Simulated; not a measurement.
## A computed series for RbCaH3: response to strain

Take RbCaH3 in the cubic perovskite structure (space group Pm-3m, No. 221; a = 4.472 Å) as the base. Axes: x, y, z lie along the cube axes.

Strains are applied to the cell and any free atomic positions relax; under biaxial strain the out-of-plane vector relaxes too.

Levels (PAW): PBEsol (420 eV, without spin-orbit coupling); r2SCAN (500 eV, without spin-orbit coupling); HSE06 (420 eV, no spin-orbit coupling).

Band gaps by level, all at the geometries relaxed with PBEsol:

```tsv
case	PBEsol	r2SCAN	HSE06
base	3.05 eV	3.75 eV	4.44 eV
biaxial strain +0.88 %, plane normal [001], relaxed out of plane	3.05 eV	3.75 eV	4.44 eV
biaxial strain +4.69 %, plane normal [110], relaxed out of plane	2.90 eV	3.59 eV	4.26 eV
isotropic strain −0.81 %	3.02 eV	3.73 eV	4.42 eV
uniaxial strain ε_xx = +2.11 %	3.05 eV	3.75 eV	4.44 eV
```

Single points use the geometry relaxed with PBEsol. HSE06 was sampled on its mesh, a few special points and the semilocal edge points, so its gap is an upper bound. Stability against distortions was not tested. Many cubic perovskites are stable only at high temperature; tilts and polar distortions were not tested.
